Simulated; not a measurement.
Defect: In-vacancy pair (In on one host Cu site, one Cu site vacant) in fcc Cu, neutral cell. The step: the In atom itself jumps into the vacancy (In-vacancy distance between ideal sites 2.57 Å throughout); the atom moves 2.07 Å along (0.00, 0.40, 0.40) of the unit cell; the moving atom starts with neighbours 4 Cu at 2.58, 2 Cu at 2.64, 4 Cu at 2.72, Cu at 2.82 Å and ends with 4 Cu at 2.58, 2 Cu at 2.64, 4 Cu at 2.72, Cu at 2.82 Å. DFT values are from the program (plane-wave PAW, 420 eV unless said) in a cell of 32 host sites, spin-restricted, static, with no finite-size correction. Forms of the defect that were not tried may lie lower. For the PBE band: the saddle point's order was not checked, and it lies on a symmetry element of the cell, where a band can be held. The 2×2×2 mesh is too coarse to converge this barrier: at the same geometries, the 4×4×4 mesh moves the PBE value from 0.26 to 0.37 eV. The r2SCAN value is for the coarse mesh too, so compare it only with PBE on that mesh, and don't take it as a converged barrier.

```json
[
 {"Level": "CHGNet universal potential (has no charge state), its own band", "Forward barrier (eV)": "0.26", "Cost of the band or of the saddle's single point": "-"},
 {"Level": "PBE, a 2×2×2 k-point mesh shifted by half a step, band relaxed", "Forward barrier (eV)": "0.26", "Cost of the band or of the saddle's single point": "about 20 core-minutes (a rough figure)"},
 {"Level": "PBE, a 4×4×4 k-point mesh shifted by half a step, same geometries", "Forward barrier (eV)": "0.37", "Cost of the band or of the saddle's single point": "around 9 core-minutes (rough)"},
 {"Level": "r2SCAN at 500 eV, a 2×2×2 k-point mesh shifted by half a step, same geometries", "Forward barrier (eV)": "[?]", "Cost of the band or of the saddle's single point": "around 3 core-minutes (rough)"}
]
```

What belongs in the gaps?


- r2SCAN at 500 eV, a 2×2×2 k-point mesh shifted by half a step, same geometries, Forward barrier (eV): 0.29

The program is an electronic-structure code.
